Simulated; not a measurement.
```
CELL_PARAMETERS angstrom
      3.21814     0.00000     0.00000
     -1.60907     2.78699     0.00000
      0.00000     0.00000    10.35111
ATOMIC_POSITIONS crystal
  Al 0.33333 0.66667 0.99591
  N  0.33333 0.66667 0.18028
  Ga 0.66667 0.33333 0.24326
  N  0.66667 0.33333 0.43436
  Ga 0.33333 0.66667 0.49619
  N  0.33333 0.66667 0.68743
  Ga 0.66667 0.33333 0.74965
  N  0.66667 0.33333 0.94139
```

Computed with PBE (plane waves to 420 eV, PAW). Spin–orbit coupling is left out; PBE gaps are too small against experiment. Its k-point mesh 9×9×3, Fermi–Dirac width 0.01 eV.

This cell holds two materials in layers. Name them, and give its gap.

A (0001) superlattice of 1 layers of AlN and 3 of GaN (both in the wurtzite type), in-plane lattice that of GaN; the cell holds Al1N4Ga3.
strain of bulk AlN held on this lattice, in plane and along the normal: +2.81 %, then -1.69 %
PBE gap of the superlattice over the mesh and listed points off it: 2.10 eV
